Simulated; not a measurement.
Base system: Pd in the fcc (Cu type) structure (space group Fm-3m, No. 225; a = 3.878 Å; relaxed with 0.1 eV smearing). Axes: x, y, z lie along the cube axes.

Level of theory: PBEsol (plane waves to 420 eV, PAW, no SOC).

Base values:

* **Pressure**: 0.0 GPa
* **Shortest interatomic distance**: 2.742 Å

Perturbation: a pure shear with ε_xy = ε_yx = 0.0200, atoms relaxed at fixed cell.

Task: How does this affect the energy relative to the base?

Result: The energy increases by 6.4 meV/atom.

Task: How does this affect the pressure?

Result: The pressure (mean of the normal stresses, compression positive) goes from zero to 0.3 GPa.

Task: Estimate the effect on the shortest interatomic distance.

Result: The shortest interatomic distance decreases by 0.055 Å (2.742 Å → 2.687 Å).

The cells carry an imposed strain or load. Stability against distortions was not tested. The final runs are not spin-polarised.

The program is a quantum-chemistry and plane-wave code.
